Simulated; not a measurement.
# Pressure series in NaCl

Base system: NaCl in the rock salt structure (space group Fm-3m, No. 225; a = 5.601 Å).

Cell and atoms are relaxed at each pressure.

Calculations: Kohn–Sham DFT with the PBEsol functional, run with PAW and 420 eV plane waves, no SOC, earlier PAW set.

Notes on the quantities. hole mass: degenerate bands, along [100].

| case | hole mass | density | electron mass | band gap |
|---|---|---|---|---|
| base | 0.60, 2.7, 2.7 mₑ (at Γ) | 2.21 g/cm³ | 0.39 mₑ (at Γ) | 5.01 eV |
| pressure −2 GPa | – | 2.00 g/cm³ | 0.40 mₑ (at Γ) | 4.67 eV |
| pressure −1 GPa | 0.62, 2.8, 2.8 mₑ (at Γ) | (withheld) | 0.39 mₑ (at Γ) | 4.86 eV |
| pressure 3 GPa | 0.55, 2.4, 2.4 mₑ (at Γ) | 2.42 g/cm³ | 0.38 mₑ (at Γ) | 5.39 eV |
| pressure 7 GPa | 0.51, 2.2, 2.2 mₑ (at Γ) | 2.64 g/cm³ | 0.37 mₑ (at Γ) | 5.78 eV |
| pressure 15 GPa | 0.47, 1.9, 1.9 mₑ (at Γ) | 2.96 g/cm³ | 0.37 mₑ (at Γ) | 6.40 eV |
| pressure 30 GPa | (withheld) | 3.38 g/cm³ | – | 6.86 eV |
| pressure 50 GPa | 0.40, 1.5, 1.5 mₑ (at Γ) | 3.79 g/cm³ | 1.1 mₑ along k, 0.33 mₑ across (at X) | 6.37 eV |
| pressure 75 GPa | 0.38, 1.3, 1.3 mₑ (at Γ) | 4.19 g/cm³ | 1.1 mₑ along k, 0.30 mₑ across (at X) | 5.84 eV |
| pressure 100 GPa | 0.36, 1.2, 1.2 mₑ (at Γ) | 4.53 g/cm³ | 1.1 mₑ along k, 0.28 mₑ across (at X) | 5.38 eV |

**Question.** What belongs in the blanks?

**Answer.** 
- pressure −1 GPa, density: 2.12 g/cm³
- pressure 30 GPa, hole mass: 0.43, 1.7, 1.7 mₑ (at Γ)

Load acts through the strain it causes; cell and atoms are relaxed under it. Effective masses come from finite differences of ±0.01 Å⁻¹. Along k means along the line from Γ to the band edge. Stability against distortions was not tested. No other phases were tried under pressure.
